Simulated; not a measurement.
Start from GeS in the GeS type structure (space group Pnma, No. 62; a = 10.6609 Å, b = 3.6812 Å, c = 4.3557 Å; layered, stacked along the Cartesian x axis).

Level of theory: Kohn–Sham DFT with the PBE-D3(BJ) functional, run with PAW and 420 eV plane waves, without spin-orbit coupling.

Before the change:

```
Property                          Result
----------------------------  ----------
In-plane lattice parameter a  6.957 bohr
Band gap                         1.24 eV
```

The change: a free-standing slab of 3 layers (12 atoms, 4 a layer) is cut normal to the stacking axis, with 15 Å of vacuum and the in-plane cell relaxed.

Q: Predict the new valence-band top at Γ.

A: The valence-band top at Γ (three highest levels, from the VBM) amounts to 0.00, -0.20, -0.52 eV.

Q: How does this affect the in-plane lattice parameter a?

A: The in-plane lattice parameter a shrinks by 0.0104 bohr (6.957 bohr → 6.946 bohr).

Q: What happens to the band gap?

A: The band gap rises by 0.19 eV, from 1.24 eV to 1.43 eV.

Gaps are Kohn–Sham eigenvalue differences; semilocal functionals usually give less than the measured gap. No phonon test of stability was made. The D3 term's C6 switches between coordination references near this geometry, which can add small steps to energies.
